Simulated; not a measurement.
The reference is SnSe in the GeS type structure (space group Pnma, No. 62; a = 11.534 Å, b = 4.121 Å, c = 4.578 Å; layered, stacked along the Cartesian x axis).

Calculations: r2SCAN+rVV10 (PAW; 500 eV plane waves; without spin-orbit coupling), earlier PAW set.

Base values:

| Item | Value |
|---|---|
| Shortest interatomic distance | 2.757 Å |
| Band gap | 0.89 eV |
| Smallest direct gap | 1.18 eV |
| Gap character | indirect, k = (0, 0, 0.429) in the run's primitive reciprocal basis → Y–Γ (33 % along) |
| Density | 6.03 g/cm³ |

Perturbation: full substitution Se → S, then cell and atoms are relaxed.

Tabulated Pauling electronegativity and covalent radius: Se 2.55, 1.20 Å; S 2.58, 1.05 Å.

### Question
What happens to the shortest interatomic distance, band gap, smallest direct gap, gap character and density?

### Answer
The shortest interatomic distance decreases by 0.121 Å (2.757 Å → 2.636 Å); the band gap rises by 0.13 eV (0.89 eV → 1.02 eV); the smallest direct gap goes up by 0.16 eV, from 1.18 eV to 1.34 eV; the gap character becomes indirect, Γ–Z (83 % along) → Y–Γ (33 % along) (base: indirect, k = (0, 0, 0.429) in the run's primitive reciprocal basis → Y–Γ (33 % along)); the density shrinks by 0.94 g/cm³, from 6.03 g/cm³ to 5.09 g/cm³.

No phonon test of stability was made.
